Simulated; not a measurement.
Output of an unnamed-code run (abridged):

```
WARN dft: RAYON_NUM_THREADS=1 ignored (pool sized by the plan → 1); use --threads N
Pseudopotentials: kind: paw
Pseudopotential: Ti, paw, valence charge 12
Pseudopotential: Co, paw, valence charge 17
Crystal: 10 atoms, lattice volume = 256.595 Å³
Basis set: ecut = 420 eV, 4983 PW (Γ), exchange–correlation on 40×60×288 points (8 copies of the dense FFT grid, shifted against one another)
Bands: 99, of which v1, the nominal top of the filled ones, is band 73 counted from 1 (72 counted from 0)
Symmetry: 8 space group operations
Space group: Pmmm (ITA 47), of the structure as read, at distance tolerance 6.4e-5 Å
Magnetic group: BNS 47.249 (UNI 347), of the structure as read, at distance tolerance 6.4e-5 Å
k-points: 20 of 54
Initial density: superposition of atomic densities (neutral atoms: chi_scale 0, normalization atom)
Starting moments: Σ|m| = 20 μB on 10 of 10 sites
Initial wavefunctions: pseudopotential atomic-orbital guess
Eigensolver: davidson
Functional: x = pbe(κ = 0.804, μ = 0.2195149727645171), c = pbe(β = 0.06672455060314922)
SCF iter   1: F=—  HF=-38132.497160 eV  |F-HF|=—  |Δ(HF+E_count)|=         —  Δρ=1.12e-1 (↑1.12e-1 ↓9.63e-2)  dr2=3.59e1  dr2_m=2.42e1  M=6.278 μB ∫|m|=7.326 μB  β_m=0.30  ethr=3.10e-3  ⟨swp⟩=7.3  Hψ=16746  notcnv=0
Mixer restart at iter 1: flushing history
all-band conjugate gradients solve this SCF's bands
preconditioner: auto → LDOS
spin=Collinear: LDOS preconditioning applied to the charge; magnetization (m = ρ↑ − ρ↓) channel mixes plain (no charge-response kernel on spin).
SCF iter   2: F=—  HF=-38128.146333 eV  |F-HF|=—  |Δ(HF+E_count)|=    4.35e0  Δρ=8.94e-2 (↑7.95e-2 ↓8.94e-2)  dr2=1.01e1  dr2_m=1.62e1  M=4.958 μB ∫|m|=6.669 μB  β_m=0.65  ethr=3.10e-3  ⟨swp⟩=2.5  Hψ=6499  notcnv=0  defer=497
SCF iter   3: F=—  HF=-38131.262708 eV  |F-HF|=—  |Δ(HF+E_count)|=    3.12e0  Δρ=3.98e-2 (↑3.98e-2 ↓2.13e-2)  dr2=4.80e0  dr2_m=6.38e-1  M=2.522 μB ∫|m|=5.694 μB  β_m=0.61  ethr=3.10e-3  ⟨swp⟩=3.1  Hψ=7236  notcnv=0  defer=497
   [... lines left out ...]
SCF iter  44: F=-38129.797322 eV  HF=-38129.797323 eV  |F-HF|=1.05e-6  |Δ(HF+E_count)|=   3.03e-8  S|Δr|=    0.00e0  Δρ=1.23e-5 (↑1.16e-5 ↓1.23e-5)  dr2=1.11e-6  dr2_m=3.67e-8  M=1.369 μB ∫|m|=3.763 μB  β_m=0.81  ethr=2.51e-10  ⟨swp⟩=2.0  Hψ=5765  [...]
SCF iter  45: F=-38129.797323 eV  HF=-38129.797323 eV  |F-HF|=7.33e-8  |Δ(HF+E_count)|=   2.48e-8  S|Δr|=    0.00e0  Δρ=5.72e-6 (↑5.72e-6 ↓2.34e-6)  dr2=9.51e-8  dr2_m=1.54e-8  M=1.369 μB ∫|m|=3.764 μB  β_m=0.90  ethr=6.90e-11  ⟨swp⟩=11.6  Hψ=20183  notcnv=0
SCF iter  46: F=-38129.797322 eV  HF=-38129.797323 eV  |F-HF|=6.92e-7  |Δ(HF+E_count)|=   1.05e-8  S|Δr|=    0.00e0  Δρ=1.14e-5 (↑7.24e-6 ↓1.14e-5)  dr2=7.41e-7  dr2_m=1.58e-8  M=1.368 μB ∫|m|=3.768 μB  β_m=0.75  ethr=6.56e-11  ⟨swp⟩=6.8  Hψ=15116  notcnv=0
SCF iter  47: F=-38129.797323 eV  HF=-38129.797323 eV  |F-HF|=4.04e-8  |Δ(HF+E_count)|=   3.62e-8  S|Δr|=    0.00e0  Δρ=3.91e-6 (↑1.38e-6 ↓3.91e-6)  dr2=4.18e-8  dr2_m=7.64e-9  M=1.369 μB ∫|m|=3.765 μB  ethr=6.56e-11  ⟨swp⟩=4.5  Hψ=15117  notcnv=0
SCF 1 converged in 47 iterations: F = -38129.797323 eV  dr2 = 4.18e-8
WARN: the starting moments were not kept: 2 of 10 ended reversed and 5 kept their direction, counting a site from 0.1 of the cell's largest site moment …
Stability not checked (fill_not_monotonic)
SCF converged after 47 iterations
Magnetization: 1.3686 μB (73.1843 up, 71.8157 down)
Absolute magnetization: 3.7763 μB (∫|ρ↑−ρ↓|, with the PAW one-centre terms)
Spin contamination: 0.7162 ħ² per cell (⟨S²⟩ above its minimum at these occupations)
Per-site moments (μB) at R_I (Å): [(0.08947495073127232, 1.0641841983858729), (-0.026701540315990153, 1.0641841983858729), (-0.07124338702275804, 1.0641841983858729), (-0.026701540315990178, 1.0641841983858729), (0.08947495073127257, [...]
Free energy (F): -38129.797323 eV
Harris-Foulkes:  -38129.797323 eV  (|F-HF|=4.04e-8)
Internal energy: -38129.776840 eV  (E = F + TS)
E sigma→0 (E₀):  -38129.790495 eV
Entropy (-TS):   -0.020483 eV (-2.048 meV/atom)
Fermi energy:    6.503758 eV
--- Per-component energies (eV) ---
  E_band       = -3467.167011
  E_kinetic    = 2864.815007
  E_local      = -143360.881792  (includes V_loc(G=0)·N_el)
  E_nonlocal   = 2474.532922
   [... lines left out ...]
  max |Σ_I F_I| component: 7.75e-26 eV/Å
--- Stress (GPa, compression-positive) ---
       -4.369523       0.000000       0.000000
        0.000000      -2.861662       0.000000
        0.000000       0.000000      -2.333477
  P = ⅓ Tr σ = -3.1882 GPa (-31.882 kbar)
  The stress holds the Pulay correction. Without it, at fixed plane waves, as pw.x and ABINIT print it: P = -3.2368 GPa
--- Band table (eV; the first three rows and the last of 40) ---
  k-point 0 ↑: bands = ["-89.0699", "-89.0195", "-89.0194", "-87.8271", "-87.8271", "-52.3627", "-52.3459", "-52.3370", "-52.3369", "-52.3368", "-52.2947", "-52.2907", "-52.2602", "-52.2595", "-51.2429", "-51.2429", "-51.1346", "-51.1346", [...]
  k-point 1 ↑: bands = ["-89.0699", "-89.0195", "-89.0194", "-87.8271", "-87.8271", "-52.3627", "-52.3479", "-52.3373", "-52.3369", "-52.3368", "-52.2939", "-52.2910", "-52.2611", "-52.2611", "-51.2484", "-51.2484", "-51.1346", "-51.1346", [...]
  k-point 2 ↑: bands = ["-89.0699", "-89.0195", "-89.0195", "-87.8271", "-87.8271", "-52.3627", "-52.3517", "-52.3378", "-52.3368", "-52.3368", "-52.2925", "-52.2917", "-52.2644", "-52.2628", "-51.2591", "-51.2591", "-51.1346", "-51.1346", [...]
  k-point 19 ↓: bands = ["-88.2954", "-88.2954", "-88.1503", "-88.1414", "-88.1414", "-51.6578", "-51.6578", "-51.6403", "-51.6403", "-51.4811", "-51.4811", "-51.4750", "-51.4681", "-51.4649", "-51.4645", "-51.4527", "-51.4505", "-51.4451", [...]
```

The structure:

```xyz
10
Lattice="2.9789 0.0000 0.0000 0.0000 4.2129 0.0000 0.0000 0.0000 20.4460" Properties=species:S:1:pos:R:3 pbc="T T T"
Ti     0.0000     2.5115     6.0000
Ti     0.0000     0.4051     8.1115
Ti     0.0000     2.5115    10.2230
Ti     0.0000     0.4051    12.3345
Ti     0.0000     2.5115    14.4460
Co     1.4895     0.4051     6.0000
Co     1.4895     2.5115     8.1115
Co     1.4895     0.4051    10.2230
Co     1.4895     2.5115    12.3345
Co     1.4895     0.4051    14.4460
```
Moments meant for the start (each program seeds them in its own way; μB, in the order of the atoms Ti Ti Ti Ti Ti Co Co Co Co Co): 1.0 1.0 1.0 1.0 1.0 3.0 3.0 3.0 3.0 3.0.

**Question.** Reconstruct the input of this run.

**Answer.** Other spellings and defaults could give the same log, and not every line can be read from it. The input that was run (DFT, PBE, plane waves, PAW files):

Unnamed-code input:
```yaml
# CoTi
crystal:
  lattice:
    - [2.978943, 0.000000, 0.000000]
    - [0.000000, 4.212862, 0.000000]
    - [0.000000, 0.000000, 20.446000]
  atoms:
    - { symbol: Ti, position: [0.000000, 0.596154, 0.293456], spin: 1.0 }
    - { symbol: Ti, position: [0.000000, 0.096154, 0.396728], spin: 1.0 }
    - { symbol: Ti, position: [0.000000, 0.596154, 0.500000], spin: 1.0 }
    - { symbol: Ti, position: [0.000000, 0.096154, 0.603272], spin: 1.0 }
    - { symbol: Ti, position: [0.000000, 0.596154, 0.706544], spin: 1.0 }
    - { symbol: Co, position: [0.500000, 0.096154, 0.293456], spin: 3.0 }
    - { symbol: Co, position: [0.500000, 0.596154, 0.396728], spin: 3.0 }
    - { symbol: Co, position: [0.500000, 0.096154, 0.500000], spin: 3.0 }
    - { symbol: Co, position: [0.500000, 0.596154, 0.603272], spin: 3.0 }
    - { symbol: Co, position: [0.500000, 0.096154, 0.706544], spin: 3.0 }
basis:
  ecutwfc: 420.0
kpoints:
  mp_grid: { grid: [9, 6, 1] }
hamiltonian:
  xc: pbe
  pseudopotentials: { paw: { folder: ./paw }, kind: paw }
magnetization:
  spin_polarized: true
scf:
  occupations: { method: cold, width: 0.2 }
output:
  forces: true
  eigenvalues: true
  stress: true
```

The starting cell comes from a database of computed structures (which also holds hypothetical and non-ambient phases and stackings), without a prior relaxation at this level. The slab is cut from that crystal, and its faces are unrelaxed. Its lattice was rescaled in the plane by a random factor within 2.5 % of one. The magnetic order is the one reached from the typed start, with the moments of the outer Co layers reversed, and is probably not the ground state: earlier in the run, the SCF cycle came close to converging at -38129.889 eV, below the final -38129.797 eV. The program warned that a starting moment was not kept. Forces in this geometry exceed 1 eV/Å.

The unnamed code is a first-principles code.
